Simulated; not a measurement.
Take CuI in the zinc blende structure (space group F-43m, No. 216; a = 6.0230 Å) as the base.

Method: r2SCAN, PAW, 500 eV (spin-orbit coupling left out).

The change: every I is replaced by Cl, then cell and atoms are relaxed.

Measured lattice parameter a: CuI 6.053 Å (temperature not stated; as listed in arXiv:2305.18931); CuCl 5.4093 Å (0 K or low temperature; as listed in arXiv:1206.3780).

Problem. How well does r2SCAN reproduce the measured shift?

Solution. With r2SCAN the lattice parameter a moves by -0.666 Å (6.023 → 5.357) against -0.644 Å measured.

Stability against distortions was not tested. No Hubbard U is applied. All final runs are without spin polarisation.
